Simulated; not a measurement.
Candidate structures of LaN, relaxed level by level: LaN (P4/nmm, No. 129, 4 atoms in the cell; start mp-1018049; a measured phase of this formula has another space group); LaN (P6₃mc, No. 186, 4 atoms in the cell; start mp-567290; a measured phase of this formula has another space group); LaN (model structure, Pm-3m, No. 221, 2 atoms in the cell); LaN (model structure, started from the GeS type, Pnma, No. 62, 8 atoms in the cell); LaN (model structure, started from the HgO type, Fm-3m, No. 225, 6 atoms in the cell); LaN (model structure, started from the zincblende type, F-43m, No. 216, 2 atoms in the cell). Levels: r²SCAN (plane waves, PAW), r²SCAN+rVV10 (PAW).

Rank the structures in energy at 0 K, level by level.

Lowest at both levels: rocksalt, the measured phase of LaN. Two of the starts lead there: the one from the HgO type relaxed to rocksalt itself (Fm-3m), and the one from the GeS type (Pnma) to rocksalt but for a slight distortion, so their equal energies are those of in effect one structure. Energies above the lowest of these candidates, meV/atom:

```csv
structure,r²SCAN,r²SCAN+rVV10
"LaN (model structure, started from the GeS type, Pnma, No. 62, 8 atoms in the cell)",0,0
"LaN (model structure, started from the HgO type, Fm-3m, No. 225, 6 atoms in the cell)",0,0
"LaN (P6₃mc, No. 186, 4 atoms in the cell; start mp-567290; a measured phase of this formula has another space group)",15,46
"LaN (P4/nmm, No. 129, 4 atoms in the cell; start mp-1018049; a measured phase of this formula has another space group)",117,114
"LaN (model structure, started from the zincblende type, F-43m, No. 216, 2 atoms in the cell)",81,116
"LaN (model structure, Pm-3m, No. 221, 2 atoms in the cell)",588,556
```

Static-lattice energies; unlike cells have unlike k meshes, which leaves some meV/atom of uncertainty, and other structures than these can lie lower.

Note: the relaxation could not lower the start's symmetry, so the cell can be a saddle point above a distorted one.

A model structure was made by putting elements into a prototype or built by hand; apart from the two that relaxed to rocksalt, it need not be a known phase, and can be a saddle point held by its symmetry.

A start named mp-… is a Materials Project structure, which need not be a measured phase.
